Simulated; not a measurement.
Consider the following.

```
AlP
1.0
    3.87397     0.00000     0.00000
    0.00000     5.47862     0.00000
    0.00000     0.00000    15.00000
P Al
1 1
Direct
  0.75000   0.03551   0.50000
  0.25000   0.21449   0.50000
```

No spin polarisation.

Computed with Kohn–Sham DFT with the r2SCAN functional, run with PAW and 500 eV plane waves, no spin-orbit coupling. Settings: 9×6×1 k-points, 0.05 eV Fermi–Dirac smearing. The cell is a slab with vacuum along z.

Q: Predict the gap character and band gap.

A: 
```json
{
 "gap_character": "direct at U",
 "band_gap": "0.67 eV"
}
```

Whether these cells are dynamically stable was not tested. The cell was made from AlP in the zinc blende structure (space group F-43m, No. 216) by this change: a free-standing slab of 1 layer (2 atoms, 2 a layer) is cut normal to [110], with 15 Å of vacuum and the in-plane cell held at bulk.
